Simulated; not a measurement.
Terminations of the (000-1) surface of 4H silicon carbide (C plane on top), measured from the surface 'H on every top atom'. Atoms come from or go to: Ag: fcc Ag, As: rhombohedral As, Au: fcc Au, Br: ½ Br2(g), C: graphite, Cl: ½ Cl2(g), F: ½ F2(g), H: ½ H2(g), Pb: fcc Pb, Si: silicon. ΔE is the energy of forming the row's surface from that one (negative: more stable at these reservoirs); the vacuum level's shift is aligned on the shared bottom. No zero-point or thermal terms. These are constructed structures in small cells; real faces may alloy, dewet or reconstruct in larger ones, and not all known structures of the face are among them. Slabs of about 11 Å, Fermi-Dirac smearing of 0.025 eV. Bottom of the slabs: H caps. Relaxed from the named starts with such symmetry as they have, on meshes of like density; energies extrapolated to zero smearing; spin only where a row says so (the Si, Ag and Au adatom rows had none; the 2x2 Si adatom leaves bare C atoms that may carry moments, as on the clean 2x2 cell, so its ΔE may be too high); no spin-orbit coupling, no U. Brackets mark spin-polarised runs, whose order is one that fits the cell. Where a second, spin-polarised start was run, the lower counts. A dash marks a value that is undefined for that row (no clear gap, or no work function of a gapped slab) or was not read reliably on its mesh.

These are PBE (plane waves to 420 eV, PAW) values and carry that method's errors.

| surface | atoms added per 1x1 | ΔE per 1x1 (eV) | shift of the vacuum level (eV) | work function (eV) |
|---|---|---|---|---|
| (√3x√3)R30° Pb adatom at T4 [spin start, no net moment] | -1 H, +0.333 Pb | 1.65 | 0.33 | 4.06 |
| Br on every top atom | +1 Br, -1 H | 1.61 | 1.48 | 3.00 |
| (√3x√3)R30° Pb adatom at H3 [spin, 0.8 μB a cell] | -1 H, +0.333 Pb | 1.61 | 0.08 | 3.86 |
| full Si adlayer on top sites [spin start, no net moment] | -1 H, +1 Si | 1.31 | 1.59 | – |
| CH3 on every top atom | +1 C, +2 H | [?] | – | – |
| (√3x√3)R30° Ag adatom at H3 | +0.333 Ag, -1 H | 2.38 | 0.30 | 4.17 |
| F on every top atom | +1 F, -1 H | -1.00 | 4.14 | – |
| full As adlayer on top sites [spin start, no net moment] | +1 As, -1 H | [?] | 1.16 | – |
| 2x2 Si adatom at T1 | -1 H, +0.25 Si | [?] | 1.25 | 4.88 |
| 2x2 cell from a buckled start [spin, 4.0 μB a cell] | -1 H | 2.10 | 1.77 | – |
| Cl on every top atom | +1 Cl, -1 H | [?] | 2.39 | – |
| (√3x√3)R30° Au adatom at H3 | +0.333 Au, -1 H | 2.47 | 1.06 | 4.87 |

What belongs in the gaps?


- CH3 on every top atom, ΔE per 1x1 (eV): 0.53
- full As adlayer on top sites [spin start, no net moment], ΔE per 1x1 (eV): 0.82
- 2x2 Si adatom at T1, ΔE per 1x1 (eV): 2.28
- Cl on every top atom, ΔE per 1x1 (eV): 0.79
